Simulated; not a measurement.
Response to strain in La

Consider La (space group P6_3/mmc, No. 194; a = 3.769 Å, c = 12.114 Å; relaxed with 0.1 eV smearing). Axes: x lies along a and z along c of the hexagonal cell.

Strains are applied to the cell and any free atomic positions relax; under biaxial strain the out-of-plane vector relaxes too.

Levels (PAW): PBE (420 eV, no SOC); r2SCAN (500 eV, no spin-orbit coupling).

The base cell above is that of PBE; each level relaxes its own structures.

Notes on the quantities. pressure: mean of the normal stresses, compression positive.

```tsv
case	pressure, PBE	pressure, r2SCAN
biaxial strain −2.46 %, plane normal [001], relaxed out of plane	1.1 GPa	(withheld)
biaxial strain +0.41 %, plane normal [001], relaxed out of plane	-0.2 GPa	-0.1 GPa
biaxial strain +0.46 %, plane normal [001], relaxed out of plane	-0.2 GPa	(withheld)
biaxial strain +2.05 %, plane normal [001], relaxed out of plane	-0.8 GPa	-0.7 GPa
isotropic strain −0.59 %	0.5 GPa	0.4 GPa
isotropic strain +1.24 %	-0.9 GPa	(withheld)
uniaxial strain ε_xx = +0.31 %	-0.1 GPa	(withheld)
uniaxial strain ε_yy = +0.52 %	-0.1 GPa	-0.1 GPa
uniaxial strain ε_yy = +0.95 %	-0.2 GPa	(withheld)
uniaxial strain ε_yy = +2.94 %	-0.7 GPa	-0.6 GPa
tensor shear ε_yz = +0.59 %	0.0 GPa	0.0 GPa
```

Question: What belongs in the blanks?

Answer: 
- biaxial strain −2.46 %, plane normal [001], relaxed out of plane, pressure, r2SCAN: 1.0 GPa
- biaxial strain +0.46 %, plane normal [001], relaxed out of plane, pressure, r2SCAN: -0.2 GPa
- isotropic strain +1.24 %, pressure, r2SCAN: -0.8 GPa
- uniaxial strain ε_xx = +0.31 %, pressure, r2SCAN: -0.1 GPa
- uniaxial strain ε_yy = +0.95 %, pressure, r2SCAN: -0.2 GPa

The two levels differ by at most about 0.1 GPa. Near ties aside, they put the cases in the same order.

Stability against distortions was not tested.
